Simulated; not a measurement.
wurtzite ZnO, (10-10) cell, strained to AlN +3.0% (held in plane at the lattice of AlN strained by +3 %): strain -1.69 and -2.36 % in plane, +2.16 % along the normal after relaxing.

```yaml
crystal:
  lattice:
    - [3.22414, 0.00000, 0.00000]
    - [0.00000, 5.16870, 0.00000]
    - [0.00000, 0.00000, 5.80315]
  atoms:
    - { symbol: Zn, position: [0.00000, 0.99499, 0.99789] }
    - { symbol: O, position: [0.00000, 0.38101, 0.99590] }
    - { symbol: Zn, position: [0.50000, 0.49499, 0.16878] }
    - { symbol: O, position: [0.50000, 0.88101, 0.17077] }
    - { symbol: Zn, position: [0.50000, 0.99499, 0.49789] }
    - { symbol: O, position: [0.50000, 0.38101, 0.49590] }
    - { symbol: Zn, position: [0.00000, 0.49499, 0.66878] }
    - { symbol: O, position: [0.00000, 0.88101, 0.67077] }
```

Values marked by level come from PBE (plane waves to 420 eV, PAW); PBE with spin-orbit coupling (plane waves to 420 eV, PAW); HSE06 (plane waves to 420 eV, PAW); HSE06 with spin-orbit coupling (plane waves to 420 eV, PAW). Geometries and values that name no level are of the first. Values not marked SOC have no spin–orbit coupling; PBE gaps are too small against experiment. Its k-point mesh 10×6×6, Fermi–Dirac width 0.01 eV. HSE06 ran on meshes of its own (6×4×4, 5×3×3); its edges and gaps are taken over the mesh and over extra points off it, mostly where PBE has its edges.

All levels ran on one geometry.

```tsv
level	mesh	gap (eV)	valence edge over the mean potential (eV)	conduction edge (eV)
PBE	10×6×6	0.75	3.31	4.06
HSE06	6×4×4	2.45	2.04	4.49
PBE+SOC	10×6×6	0.75	3.32	4.06
HSE06+SOC	5×3×3	2.45	2.04	4.49
```
